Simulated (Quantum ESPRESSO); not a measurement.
Short convergence ladders for the (001) slab of Sb (cut from a parent of space group no. 166; 6 atoms in the cell)

```yaml
crystal:
  lattice:
    - [4.33155, 0.00000, 0.00000]
    - [-2.16578, 3.75123, 0.00000]
    - [0.00000, 0.00000, 23.81241]
  atoms:
    - { symbol: Sb, position: [0.00000, 0.00000, 0.29396] }
    - { symbol: Sb, position: [0.66667, 0.33333, 0.70604] }
    - { symbol: Sb, position: [0.66667, 0.33333, 0.45252] }
    - { symbol: Sb, position: [0.33333, 0.66667, 0.38894] }
    - { symbol: Sb, position: [0.33333, 0.66667, 0.61106] }
    - { symbol: Sb, position: [0.00000, 0.00000, 0.54749] }
```

Base method: PBEsol, PSlibrary ultrasoft (PBE) pseudopotentials (plane waves; Quantum ESPRESSO).

Base settings: ecutwfc = 30 Ry; ecutrho = 180 Ry; occupations = smearing; smearing = fd; degauss = 0.0073499 Ry; input_dft = pbesol; mixing_mode = local-TF; potentials = {Sb: Sb.pbe-n-rrkjus_psl.1.0.0.UPF}; K_POINTS = automatic 4 4 1 0 0 0; conv_thr = 1e-11 Ry.

The count of work is k-points × plane waves × bands × iterations; it is no time. 

**The vacuum**

The mesh stays at the base's, so the ladder's end is converged at best in this setting alone.

Only quantities that move along the ladder and can be compared are tabulated.

| vacuum between outermost atoms (Å) | free energy less the last step's (meV/atom) | largest difference of a force vector from the last step's (eV/Å) | count of work / last |
|---|---|---|---|
| 3.0 | -118.27 | 1.153 | 0.36 |
| 5.0 | -5.10 | 0.088 | 0.31 |
| 7.0 | -0.24 | 0.005 | 0.32 |
| 14.0 | 0.00 | 0.000 | 0.48 |
| 30.0 | 0.00 | 0.000 | 1.0 |

Smallest vacuum between outermost atoms (Å) that holds the free energy within 0.5 meV/atom of the last step, with all finer ones: 7.0, at 0.32 of the last step's count of work; the step before is off by 5.1 meV/atom.

Smallest vacuum between outermost atoms (Å) that holds the forces within 0.005 eV/Å of the last step, with all finer ones: 14.0; the step before is off by just over 0.005 eV/Å.

**The k-point mesh**

Only quantities that move along the ladder and can be compared are tabulated.

| K_POINTS | free energy less the last step's (meV/atom) | largest difference of a force vector from the last step's (eV/Å) | count of work / last |
|---|---|---|---|
| automatic 2 2 1 0 0 0 | 218.59 | 1.604 | 0.048 |
| automatic 4 4 1 0 0 0 | -24.24 | 0.446 | 0.067 |
| automatic 5 5 1 0 0 0 | -13.97 | 0.162 | 0.098 |
| automatic 7 7 1 0 0 0 | -8.57 | 0.045 | 0.16 |
| automatic 23 23 1 0 0 0 | 0.00 | 0.000 | 1.0 |

Coarsest K_POINTS that holds the forces within 0.02 eV/Å: not settled: the last two steps still differ by 0.045 eV/Å, over half the tolerance, so the ladder does not show it.

Coarsest K_POINTS that holds the free energy within 5 meV/atom: not settled: the last two steps still differ by 8.6 meV/atom, over half the tolerance, so the ladder does not show it.

**The plane-wave cutoff**

Moved along: ecutrho.

The mesh stays at the base's, so the ladder's end is converged at best in this setting alone.

Only quantities that move along the ladder and can be compared are tabulated.

| ecutwfc | free energy less the last step's (meV/atom) | count of work / last |
|---|---|---|
| 15 Ry | 7.39 | 0.13 |
| 21 Ry | 2.27 | 0.21 |
| 30 Ry | 0.94 | 0.33 |
| 36 Ry | 0.44 | 0.50 |
| 60 Ry | 0.00 | 1.0 |

Coarsest ecutwfc that holds the free energy within 2 meV/atom of the last step, with all finer ones: 30 Ry, at 0.33 of the last step's count of work; the step before is off by 2.3 meV/atom.

On the base run: the starting cell has typed, rounded lattice constants, without a prior relaxation at this level. The slab is cut from that crystal through the short bonds inside the bilayers, not at the wider gaps between them where antimony cleaves, so each face ends in half a bilayer. The faces are unrelaxed. Its lattice was rescaled by up to half a per cent. In the base run, forces exceed 1 eV/Å. Without a gap this mesh is coarse (it stands for a supercell whose shortest in-plane vector is 17 Å).
